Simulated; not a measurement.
# What uniaxial strain ε_zz = −2.50 % does to SnTe

Start from SnTe in the rock salt structure (space group Fm-3m, No. 225; a = 6.4093 Å). Axes: x, y, z lie along the cube axes.

It is then changed as follows: uniaxial strain ε_zz = −2.50 %, all other strain components held at zero; the atoms relax in the strained cell.

Calculations: PBE, PAW, 420 eV (scalar-relativistic without spin-orbit coupling). Γ-centred 13×13×13 mesh, Fermi–Dirac width 0.05 eV.

- Volume per atom: 32.09 Å³ (base 32.91 Å³)
- Space group: I4/mmm (No. 139) (base Fm-3m (No. 225))
- Shortest interatomic distance: 3.125 Å (base 3.205 Å)
- Energy relative to the base (free energy F): +8.2 meV/atom
- Pressure (mean of the normal stresses, compression positive): 1.17 GPa (base 0.00 GPa)
- Band gap: 0.06 eV (uncertain: the edges found look like a band crossing or inverted bands; the changed cell) (base 0.05 eV)
- Stress (xx, yy, zz, yz, xz, xy; compression positive): (0.07, 0.07, 3.37, 0.00, 0.00, 0.00) GPa

Cost of the whole job for the changed cell (relaxation, final SCF and bands): around 40 core-seconds (rough).

With Te present, leaving out spin-orbit coupling can change the band edges. No phonon test of stability was made. The zero or small gap of SnTe can change with the level of theory.
